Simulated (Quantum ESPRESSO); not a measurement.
# A self-consistent single point of TiO2 (Pbcn, 12 atoms in the cell) with Quantum ESPRESSO

Level of theory: PBEsol, PseudoDojo standard norm-conserving (PBESOL) pseudopotentials (plane waves; Quantum ESPRESSO).

Input as run:

```fortran
&CONTROL
    calculation = 'scf'
    prefix = 'pwscf'
    outdir = './out'
    pseudo_dir = './'
    tprnfor = .true.
    tstress = .true.
/
&SYSTEM
    ibrav = 8
    celldm(1) = 8.559402988
    celldm(2) = 1.21434433079
    celldm(3) = 1.08004895085
    nat = 12
    ntyp = 2
    ecutwfc = 85
    occupations = 'smearing'
    smearing = 'gaussian'
    degauss = 0.000734986
/
&ELECTRONS
    conv_thr = 1.0e-11
/
ATOMIC_SPECIES
Ti    47.8670  Ti.upf
O     15.9990  O.upf
ATOMIC_POSITIONS {crystal}
Ti    0.500000000    0.672990000    0.750000000
Ti    0.500000000    0.327010000    0.250000000
Ti    0.000000000    0.827010000    0.250000000
Ti    0.000000000    0.172990000    0.750000000
O     0.728550000    0.618280000    0.081350000
O     0.271450000    0.381720000    0.918650000
O     0.771450000    0.881720000    0.581350000
O     0.228550000    0.118280000    0.418650000
O     0.228550000    0.881720000    0.918650000
O     0.771450000    0.118280000    0.081350000
O     0.271450000    0.618280000    0.418650000
O     0.728550000    0.381720000    0.581350000
K_POINTS {automatic}
4 4 4  1 1 1
```

Log, with long lists cut:

```
     G-vector sticks info
     --------------------
     sticks:   dense  smooth     PW     G-vecs:    dense   smooth      PW
     Sum        2407    2407    657                86997    86997   12525

     bravais-lattice index     =            8
     lattice parameter (alat)  =       8.5594  a.u.
     unit-cell volume          =     822.4618 (a.u.)^3
     number of atoms/cell      =           12
     number of atomic types    =            2
     number of electrons       =        96.00
     number of Kohn-Sham states=           58
     kinetic-energy cutoff     =      85.0000  Ry
     charge density cutoff     =     340.0000  Ry
     scf convergence threshold =      1.0E-11
     mixing beta               =       0.7000
     number of iterations used =            8  plain     mixing
     Exchange-correlation= PBESOL
                           (   1   4  10   8   0   0   0)

     crystal axes: (cart. coord. in units of alat)
               a(1) = (   1.000000   0.000000   0.000000 )
               a(2) = (   0.000000   1.214344   0.000000 )
               a(3) = (   0.000000   0.000000   1.080049 )

     reciprocal axes: (cart. coord. in units 2 pi/alat)
               b(1) = (  1.000000  0.000000  0.000000 )
               b(2) = (  0.000000  0.823490  0.000000 )
               b(3) = (  0.000000  0.000000  0.925884 )

     ./Ti.upf
     Pseudo is Norm-conserving + core correction, Zval = 12.0
     Using radial grid of 1586 points,  6 beta functions with:

     ./O.upf
     Pseudo is Norm-conserving + core correction, Zval =  6.0
     Using radial grid of  936 points,  5 beta functions with:

     atomic species   valence    mass     pseudopotential
     Ti               12.00    47.86700     Ti( 1.00)
     O                 6.00    15.99900     O ( 1.00)

      8 Sym. Ops., with inversion, found ( 6 have fractional translation)

   Cartesian axes

     site n.     atom                  positions (alat units)
         1        Ti     tau(   1) = (   0.5000000   0.8172416   0.8100367  )
         2        Ti     tau(   2) = (   0.5000000   0.3971027   0.2700122  )
         3        Ti     tau(   3) = (   0.0000000   1.0042749   0.2700122  )
         4        Ti     tau(   4) = (   0.0000000   0.2100694   0.8100367  )
         5        O      tau(   5) = (   0.7285500   0.7508048   0.0878620  )
         6        O      tau(   6) = (   0.2714500   0.4635395   0.9921870  )
         7        O      tau(   7) = (   0.7714500   1.0707117   0.6278865  )
         8        O      tau(   8) = (   0.2285500   0.1436326   0.4521625  )
         9        O      tau(   9) = (   0.2285500   1.0707117   0.9921870  )
        10        O      tau(  10) = (   0.7714500   0.1436326   0.0878620  )
        11        O      tau(  11) = (   0.2714500   0.7508048   0.4521625  )
        12        O      tau(  12) = (   0.7285500   0.4635395   0.6278865  )

     number of k points=     8  Gaussian smearing, width (Ry)=  0.0007
                       cart. coord. in units 2pi/alat
        k(    1) = (   0.1250000   0.1029362   0.1157355), wk =   0.2500000
        k(    2) = (   0.1250000   0.1029362   0.3472065), wk =   0.2500000
        k(    3) = (   0.1250000   0.3088086   0.1157355), wk =   0.2500000
        k(    4) = (   0.1250000   0.3088086   0.3472065), wk =   0.2500000
        k(    5) = (   0.3750000   0.1029362   0.1157355), wk =   0.2500000
        k(    6) = (   0.3750000   0.1029362   0.3472065), wk =   0.2500000
        k(    7) = (   0.3750000   0.3088086   0.1157355), wk =   0.2500000
        k(    8) = (   0.3750000   0.3088086   0.3472065), wk =   0.2500000

     Dense  grid:    86997 G-vectors     FFT dimensions: (  54,  64,  60)

     Initial potential from superposition of free atoms

     starting charge      95.9940, renormalised to      96.0000

     Self-consistent Calculation

     iteration #  1     ecut=    85.00 Ry     beta= 0.70
     Davidson diagonalization with overlap
     ethr =  1.00E-02,  avg # of iterations =  2.0

     total energy              =    -736.75716708 Ry
     estimated scf accuracy    <       5.23857387 Ry

     iteration #  2     ecut=    85.00 Ry     beta= 0.70
     Davidson diagonalization with overlap
     ethr =  5.46E-03,  avg # of iterations =  6.0

     total energy              =    -729.08409478 Ry
     estimated scf accuracy    <      70.97892453 Ry

     iteration #  3     ecut=    85.00 Ry     beta= 0.70
     Davidson diagonalization with overlap
     ethr =  5.46E-03,  avg # of iterations =  5.5

     total energy              =    -739.76257061 Ry
     estimated scf accuracy    <       1.24492940 Ry

   [... 21 blocks of this kind left out ...]

     iteration # 25     ecut=    85.00 Ry     beta= 0.70
     Davidson diagonalization with overlap
     ethr =  1.26E-13,  avg # of iterations =  5.9

     total energy              =    -739.62587077 Ry
     estimated scf accuracy    <          2.1E-11 Ry

     iteration # 26     ecut=    85.00 Ry     beta= 0.70
     Davidson diagonalization with overlap
     ethr =  1.00E-13,  avg # of iterations =  1.0

     End of self-consistent calculation

          k = 0.1250 0.1029 0.1157 ( 10904 PWs)   bands (ev):

   -47.0572 -47.0380 -47.0268 -47.0230 -23.6415 -23.5717 -23.5361 -23.5163
   -23.4549 -23.4382 -23.4166 -23.4109 -23.3698 -23.3596 -23.3498 -23.3321
    -8.5727  -7.4514  -7.4071  -7.1699  -7.0148  -6.9883  -6.8837  -6.8073
     4.0821   4.2263   4.4302   4.6407   4.7544   5.1698   5.3394   5.5163
     5.7078   5.8862   6.1057   6.3923   6.6543   6.8290   7.1592   7.2298
     7.3844   7.7600   7.9312   8.2351   8.3620   8.5104   8.7919   8.8920
    11.7800  11.8426  11.9779  12.0142  12.1081  12.3809  12.6464  12.8899
    12.9582  13.1622

          k = 0.1250 0.1029 0.3472 ( 10876 PWs)   bands (ev):

   -47.0471 -47.0347 -47.0330 -47.0300 -23.6074 -23.5935 -23.5748 -23.4922
   -23.4722 -23.4186 -23.3946 -23.3863 -23.3829 -23.3707 -23.3665 -23.3442
    -8.1753  -7.6288  -7.4013  -7.3176  -7.0752  -6.9580  -6.9022  -6.8707
     4.1430   4.2624   4.6771   4.7065   4.8835   5.0819   5.1646   5.4022
     5.7678   6.0989   6.1870   6.4823   6.6576   6.7844   6.9798   7.0728
     7.2872   7.6310   7.7927   8.1367   8.2568   8.6268   8.6748   8.7751
    11.7900  11.8131  12.0369  12.1612  12.4174  12.4839  12.7209  12.8802
    13.0645  13.2051

   [... 6 blocks of this kind left out ...]

     the Fermi energy is     9.6516 ev

!    total energy              =    -739.62587077 Ry
     estimated scf accuracy    <          5.0E-14 Ry
     smearing contrib. (-TS)   =      -0.00000000 Ry
     internal energy E=F+TS    =    -739.62587077 Ry

     The total energy is F=E-TS. E is the sum of the following terms:
     one-electron contribution =    -229.88146108 Ry
     hartree contribution      =     163.42478785 Ry
     xc contribution           =    -134.98995636 Ry
     ewald contribution        =    -538.17924118 Ry

     convergence has been achieved in  26 iterations

     Forces acting on atoms (cartesian axes, Ry/au):

     atom    1 type  1   force =    -0.00000000    0.00238943    0.00000000
     atom    2 type  1   force =     0.00000000   -0.00238943    0.00000000
     atom    3 type  1   force =     0.00000000   -0.00238943    0.00000000
     atom    4 type  1   force =     0.00000000    0.00238943    0.00000000
     atom    5 type  2   force =     0.00003713    0.00137445    0.00000283
     atom    6 type  2   force =    -0.00003713   -0.00137445   -0.00000283
     atom    7 type  2   force =    -0.00003713   -0.00137445    0.00000283
     atom    8 type  2   force =     0.00003713    0.00137445   -0.00000283
     atom    9 type  2   force =     0.00003713   -0.00137445   -0.00000283
     atom   10 type  2   force =    -0.00003713    0.00137445    0.00000283
     atom   11 type  2   force =    -0.00003713    0.00137445   -0.00000283
     atom   12 type  2   force =     0.00003713   -0.00137445    0.00000283

     Total force =     0.006161     Total SCF correction =     0.000000

          total   stress  (Ry/bohr**3)                   (kbar)     P=      -11.50
  -0.00006392   0.00000000   0.00000000           -9.40        0.00        0.00
   0.00000000  -0.00007618   0.00000000            0.00      -11.21        0.00
   0.00000000   0.00000000  -0.00009445            0.00        0.00      -13.89

   JOB DONE.
```

The run converged in 26 iterations.

The starting cell comes from a database of computed structures (which also holds hypothetical and non-ambient phases and stackings), without a prior relaxation at this level. Its lattice was rescaled by a random factor within 2.5 % of one.

Cost on one core of a shared machine: roughly 6 min.
